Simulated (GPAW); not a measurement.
**A self-consistent single point of CdTe (R3m, 2 atoms in the cell) with GPAW**

Method: PBE, GPAW PAW datasets PBE (gpaw-data 1.0.1) (plane waves; GPAW 25.7.0).

Input as run:

```python
from ase import Atoms
from ase.units import GPa
from gpaw import GPAW

atoms = Atoms(['Cd', 'Te'],
              cell=[[0.000000, 3.249720, 3.249720],
                    [3.249720, 0.000000, 3.249720],
                    [3.249720, 3.249720, 0.000000]],
              scaled_positions=[[0.004442, 0.004442, 0.004442],
                                [0.250000, 0.250000, 0.250000]],
              pbc=True)

calc = GPAW(mode={'name': 'pw', 'ecut': 550},
            xc='PBE',
            kpts=(3, 3, 3),
            occupations={'name': 'fermi-dirac', 'width': 0.05},
            nbands=-6,
            convergence={'density': 1e-05, 'energy': 1e-05, 'bands': -4},
            symmetry={'symmorphic': False, 'tolerance': 0.0005},
            maxiter=150,
            txt='-')

atoms.calc = calc

energy = atoms.get_potential_energy()
print('Energy (eV):', round(energy, 6))
forces = atoms.get_forces()
print('Forces (eV/Ang):')
print(forces.round(5))
stress = atoms.get_stress()
print('Stress (GPa, Voigt):', (stress / GPa).round(4))
```

Log, with long lists cut:

```
Input parameters:
  convergence: {bands: -4,
                density: 1e-05,
                energy: 1e-05}
  kpts: [3 3 3]
  maxiter: 150
  mode: {ecut: 550,
         name: pw}
  nbands: -6
  occupations: {name: fermi-dirac,
                width: 0.05}
  symmetry: {symmorphic: False,
             tolerance: 0.0005}
  xc: PBE

species:
  Cd:
    name: Cadmium
    Z: 48.0
    valence: 12
    core: 36
    charge: 0.0
    file: Cd.PBE.gz

    # Using partial waves for Cd as LCAO basis

  Te:
    name: Tellurium
    Z: 52.0
    valence: 6
    core: 46
    charge: 0.0
    file: Te.PBE.gz

    # Using partial waves for Te as LCAO basis

Reference energy: -336963.801770  # eV

Spin-paired calculation

Convergence criteria:
 Maximum [total energy] change in last 3 cyles: 1e-05 eV / valence electron
 Maximum integral of absolute [dens]ity change: 1e-05 electrons / valence electron
 Maximum integral of absolute [eigenst]ate change: 4e-08 eV^2 / valence electron
 Maximum number of scf [iter]ations: 150

Symmetries present (total): 6
Symmetries with fractional translations: 0
27 k-points: 3 x 3 x 3 Monkhorst-Pack grid
6 k-points in the irreducible part of the Brillouin zone
       k-points in crystal coordinates                weights
   0:     0.00000000    0.00000000    0.00000000          1/27
   1:     0.33333333    0.00000000   -0.33333333          6/27
   2:     0.33333333    0.00000000    0.00000000          6/27
   3:     0.33333333    0.33333333   -0.33333333          6/27
   4:     0.33333333    0.33333333    0.00000000          6/27
   5:     0.33333333    0.33333333    0.33333333          2/27

Wave functions: Plane wave expansion
  Cutoff energy: 550.000 eV
  Number of coefficients (min, max): 1989, 2016
  Pulay-stress correction: 0.000000 eV/Ang^3 (de/decut=0.000000)

Occupation numbers: Fermi-Dirac:
  width: 0.0500  # eV

Eigensolver

Densities:
  Coarse grid: 25*25*25 grid
  Fine grid: 50*50*50 grid
  Total Charge: 0.000000

Density mixing:
  Method: separate
  Backend: pulay
  Linear mixing parameter: 0.05
  old densities: 5
  Damping of long wavelength oscillations: 50

Hamiltonian:
  XC and Coulomb potentials evaluated on a 50*50*50 grid
  External potential:
    NoExternalPotential

XC parameters: PBE with 2 nearest neighbor stencil

Number of atoms: 2
Number of atomic orbitals: 13
Number of bands in calculation: 15
Number of valence electrons: 18
Bands to converge: 11

Density initialized from atomic densities
  13 bands from LCAO basis set
  2 bands from random numbers

Atomic positions and initial magnetic moments

Positions:
   0 Cd     0.028871    0.028871    0.028871    ( 0.0000,  0.0000,  0.0000)
   1 Te     1.624860    1.624860    1.624860    ( 0.0000,  0.0000,  0.0000)

Unit cell:
           periodic     x           y           z      points  spacing
  1. axis:    yes    0.000000    3.249720    3.249720    25     0.1501
  2. axis:    yes    3.249720    0.000000    3.249720    25     0.1501
  3. axis:    yes    3.249720    3.249720    0.000000    25     0.1501

  Lengths:   4.595798   4.595798   4.595798
  Angles:   60.000000  60.000000  60.000000

Effective grid spacing dv^(1/3) = 0.1638

     iter     time        total  log10-change:
                         energy   eigst   dens
iter:   1 --:--:--    -5.066707   +0.33
iter:   2 --:--:--    -5.015152   -1.12  -1.21
iter:   3 --:--:--    -4.822501   -1.29  -1.24
iter:   4 --:--:--    -4.821480   -2.85  -1.61
iter:   5 --:--:--    -4.838826   -2.04  -1.64
iter:   6 --:--:--    -4.811398   -2.89  -2.16
iter:   7 --:--:--    -4.808109   -3.31  -2.55
iter:   8 --:--:--    -4.808256   -4.15  -2.76
iter:   9 --:--:--    -4.808251c  -5.81  -3.20
iter:  10 --:--:--    -4.808136c  -4.72  -3.26
iter:  11 --:--:--    -4.808135c  -6.85  -4.24
iter:  12 --:--:--    -4.808135c  -7.25  -4.36
iter:  13 --:--:--    -4.808135c  -7.85c -4.42
iter:  14 --:--:--    -4.808135c  -8.56c -4.45
iter:  15 --:--:--    -4.808135c  -7.55c -4.61
iter:  16 --:--:--    -4.808135c  -9.62c -4.75
iter:  17 --:--:--    -4.808135c  -9.26c -4.78
iter:  18 --:--:--    -4.808135c  -9.99c -4.81
iter:  19 --:--:--    -4.808135c  -8.94c -4.85
iter:  20 --:--:--    -4.808135c  -9.30c -4.90
iter:  21 --:--:--    -4.808135c  -9.22c -4.95
iter:  22 --:--:--    -4.808135c -10.45c -5.00
iter:  23 --:--:--    -4.808135c  -8.96c -5.03c

Converged after 23 iterations.

Dipole moment: (-5.101167, -5.101167, -5.101167) |e|*Ang

Energy contributions relative to reference atoms: (reference = -336963.801770)

Kinetic:        +20.972284
Potential:      -18.831982
External:        +0.000000
XC:              -7.212034
Entropy (-ST):   -0.000091
Local:           +0.263643
SIC:             +0.000000
--------------------------
Free energy:     -4.808180
Extrapolated:    -4.808135

Showing only first 2 kpts
 Kpt  Band  Eigenvalues  Occupancy
  0     7      3.74641    1.99861
  0     8      3.74641    1.99861
  0     9      4.43363    0.00309
  0    10      8.24724    0.00000

  1     7      1.14035    2.00000
  1     8      2.38594    2.00000
  1     9      6.69138    0.00000
  1    10      8.79484    0.00000

Fermi level: 4.11002

Gap: 0.687 eV
Transition (v -> c):
  (s=0, k=0, n=8, [0.00, 0.00, 0.00]) -> (s=0, k=0, n=9, [0.00, 0.00, 0.00])
No difference between direct/indirect transitions
Energy (eV): -4.808135

Forces in eV/Ang:
  0 Cd   -0.14136   -0.14136   -0.14136
  1 Te    0.14158    0.14158    0.14158

Stress tensor:
    -0.016361    -0.002643    -0.002643
    -0.002643    -0.016361    -0.002643
    -0.002643    -0.002643    -0.016361
Stress (GPa, Voigt): [-2.6214 -2.6214 -2.6214 -0.4235 -0.4235 -0.4235]
```

The run converged in 23 iterations. GPAW prints stress with tension positive.

The starting cell has typed, rounded lattice constants, without a prior relaxation at this level. Its lattice was rescaled by up to half a per cent. One atom was moved a little off its site on purpose. Spin-orbit coupling is off.
